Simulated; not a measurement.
**A computed series for MgS: element substitutions**

Consider MgS in the rock salt structure (space group Fm-3m, No. 225; a = 5.182 Å).

Each row replaces one element on all its sites; cell and atoms are relaxed.

Level of theory: PBEsol (PAW; 420 eV plane waves; scalar-relativistic without spin-orbit coupling).

```tsv
change	density	band gap
base	2.69 g/cm³	2.73 eV
S → O	3.58 g/cm³	4.62 eV
S → C	2.51 g/cm³	zero
Mg → Ca	2.68 g/cm³	2.16 eV
```

Whether these cells are dynamically stable was not tested. As relaxed here, MgC is a hypothetical phase, not in the database extracts checked. All final runs are without spin polarisation.
